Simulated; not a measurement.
Response to strain in W

Consider W in the bcc (W type) structure (space group Im-3m, No. 229).

```
W
1.0
   -1.59176     1.59176     1.59176
    1.59176    -1.59176     1.59176
    1.59176     1.59176    -1.59176
W
1
Direct
  0.00000   0.00000   0.00000
```

Cartesian axes are those of the cell as printed.

Strains are applied to the cell and any free atomic positions relax; under biaxial strain the out-of-plane vector relaxes too.

Method: PBE/PAW, no spin-orbit coupling.

Candidates:
(a) biaxial strain +1.11 %, plane normal [110], relaxed out of plane
(b) biaxial strain −2.27 %, plane normal [001], relaxed out of plane
(c) isotropic strain −1.28 %

Notes on the quantities. energy relative to the base: free energy F.

### Question
Order them by energy relative to the base, lowest first.

### Answer
(a) biaxial strain +1.11 %, plane normal [110], relaxed out of plane (+6.6 meV/atom), (c) isotropic strain −1.28 % (+24 meV/atom), (b) biaxial strain −2.27 %, plane normal [001], relaxed out of plane (+32 meV/atom)

Without a gap, meshes like the base's 20×20×20 leave anisotropic stresses uncertain by several tenths of a GPa, and small strain energies with them. Stability against distortions was not tested. All final runs are without spin polarisation.
